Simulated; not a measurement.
H on the 1x1 (111) surface of fcc Pd, one in a 1x1 cell, energies for each (6.7 Å²). Energies are against ½ H2(g), without zero-point or thermal terms; each row is named by its start.

Method: PBE (plane waves to 420 eV, PAW).

Q: Which site binds most strongly?
A) hollow Pd-Pd-Pd over Pd at depth 2.3 Å
B) top Pd
C) hollow Pd-Pd-Pd over Pd at depth 4.5 Å

A: C, hollow Pd-Pd-Pd over Pd at depth 4.5 Å. Adsorption energies: hollow Pd-Pd-Pd over Pd at depth 4.5 Å -0.55 eV; hollow Pd-Pd-Pd over Pd at depth 2.3 Å -0.49 eV; top Pd 0.00 eV.
